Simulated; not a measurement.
We look at the formation energy of the neutral 2 As_Si in Si (diamond, Fd-3m). Reaction: 46 Si (diamond) + 2 As (R-3m) → cell A.

Cell A: a supercell of 48 sites of Si (diamond, Fd-3m) with two times As on a Si site (4 Si at 2.41 Å); the closest two of these centres are 3.8 Å apart, and with their periodic images they fill a whole (001) atomic plane, so this is a sheet of As in Si and not an isolated pair; spin state with PBE: run without spin, k-point mesh 4×4×1.
```xyz
48
Lattice="5.4210 0.0000 0.0000 0.0000 5.4210 0.0000 0.0000 0.0000 32.5263" Properties=species:S:1:pos:R:3 pbc="T T T"
Si     0.0000     0.0000     0.0000
Si     1.3553     1.3553     1.3519
Si     0.0000     2.7105     2.7033
Si     1.3553     4.0658     4.0550
Si     2.7105     0.0000     2.7033
Si     4.0658     1.3553     4.0550
Si     2.7105     2.7105     0.0000
Si     4.0658     4.0658     1.3519
Si     0.0000     0.0000     5.4070
Si     1.3553     1.3553     6.7580
Si     0.0000     2.7105     8.1086
Si     1.3553     4.0658     9.4588
Si     2.7105     0.0000     8.1086
Si     4.0658     1.3553     9.4588
Si     2.7105     2.7105     5.4070
Si     4.0658     4.0658     6.7580
Si     0.0000     0.0000    10.8075
Si     1.3553     1.3553    12.1587
Si     0.0000     2.7105    13.5009
Si     1.3553     4.0658    14.7995
Si     2.7105     0.0000    13.5009
Si     4.0658     1.3553    14.7995
Si     2.7105     2.7105    10.8075
Si     4.0658     4.0658    12.1587
As     0.0000     0.0000    16.2631
Si     1.3553     1.3553    17.7268
Si     0.0000     2.7105    19.0254
Si     1.3553     4.0658    20.3676
Si     2.7105     0.0000    19.0254
Si     4.0658     1.3553    20.3676
As     2.7105     2.7105    16.2631
Si     4.0658     4.0658    17.7268
Si     0.0000     0.0000    21.7188
Si     1.3553     1.3553    23.0675
Si     0.0000     2.7105    24.4177
Si     1.3553     4.0658    25.7683
Si     2.7105     0.0000    24.4177
Si     4.0658     1.3553    25.7683
Si     2.7105     2.7105    21.7188
Si     4.0658     4.0658    23.0675
Si     0.0000     0.0000    27.1193
Si     1.3553     1.3553    28.4713
Si     0.0000     2.7105    29.8230
Si     1.3553     4.0658    31.1743
Si     2.7105     0.0000    29.8230
Si     4.0658     1.3553    31.1743
Si     2.7105     2.7105    27.1193
Si     4.0658     4.0658    28.4713
```

Reference: Si (diamond, Fd-3m), 48 atoms in the cell, the relaxed perfect crystal repeated, atoms not moved again, k-point mesh 4×4×1 on the run's own vectors.

Reference: As (R-3m), 2 atoms in the cell, k-point mesh 12×12×12 on the run's own vectors. Conventional cell: a = b = 3.784 Å, c = 10.102 Å, α = β = 90.00°, γ = 120.00°.

Plane-wave PAW calculations with the program, its PAW set soft_1, cutoff 420 eV, 500 eV for r2SCAN. The structures are at rest with PBE+D3(BJ), within the held lattices; other levels are single points on them. HSE06 runs on coarser k-point meshes, mended by the PBE difference between the two meshes. Some cells are metallic or hold partly filled levels, where a hybrid on a coarse mesh is less sure. Neutral cells; Fermi-Dirac smearing of at most 0.05 eV in the solids, energies taken to zero width. The lattices are those relaxed with PBE+D3(BJ), so at other levels the solids can be strained, which adds to the spread. Larger cells are relaxed from a start prepared with the learned potential CHGNet, on a coarser mesh till forces fall under 0.03 eV/Å, which some starts already meet. A dispersion term (D3(BJ), or D4 for r2SCAN) was computed beside these levels and is taken off wherever the name lacks it. Space groups of crystals are read within 0.01 Å. Nuclei at rest; no vibrational terms. No structure search was made; lower ones may exist. No correction for cell size. A is free of partly filled levels with HSE06 on its coarser mesh but metallic or partly filled with PBE; the mesh may share in this difference. Mesh and cell size may move defect energies by 0.1 eV or more.

Question: Predict the value from r2SCAN.

Answer: 1.31 eV, for 46 Si (diamond) + 2 As (R-3m) → cell A.

Question: How does the value move with the functional?

Answer: 
```tsv
Functional	value (eV)	less r2SCAN
PBE	1.29	-0.02
PBE+D3(BJ)	1.28	-0.03
HSE06	1.44	0.13
```

The levels shown span 0.16 eV, from PBE+D3(BJ) (1.28) to HSE06 (1.44).
